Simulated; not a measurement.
# A computed series for AlRu: response to strain

The reference is AlRu in the CsCl type structure (space group Pm-3m, No. 221; relaxed with 0.1 eV smearing).

```xyz
2
Lattice="2.9832 0.0000 0.0000 0.0000 2.9832 0.0000 0.0000 0.0000 2.9832" Properties=species:S:1:pos:R:3 pbc="T T T"
Al     1.4916     1.4916     1.4916
Ru     0.0000     0.0000     0.0000
```

Cartesian axes are those of the cell as printed.

Strains are applied to the cell and any free atomic positions relax.

The values are results of r2SCAN (PAW; 500 eV plane waves; scalar-relativistic without spin-orbit coupling), not measurements.

Notes on the quantities. pressure: mean of the normal stresses, compression positive; energy relative to the base: free energy F.

```
change                          pressure  shortest interatomic distance  energy relative to the base
------------------------------  --------  -----------------------------  ---------------------------
base                             0.0 GPa                        2.583 Å                   0 meV/atom
uniaxial strain ε_zz = −3.00 %   7.3 GPa                        2.558 Å                 +14 meV/atom
uniaxial strain ε_zz = −2.50 %   6.0 GPa                        2.562 Å                +9.5 meV/atom
uniaxial strain ε_zz = −2.00 %   4.7 GPa                        2.566 Å                +6.0 meV/atom
uniaxial strain ε_zz = −1.50 %   3.5 GPa                              …                +3.4 meV/atom
uniaxial strain ε_zz = −1.00 %   2.3 GPa                        2.575 Å                +1.5 meV/atom
uniaxial strain ε_zz = −0.50 %         …                        2.579 Å                +0.4 meV/atom
```

**Question.** What belongs in the blanks?

**Answer.** 
- uniaxial strain ε_zz = −1.50 %, shortest interatomic distance: 2.571 Å
- uniaxial strain ε_zz = −0.50 %, pressure: 1.1 GPa

Stability against distortions was not tested. All final runs are without spin polarisation.
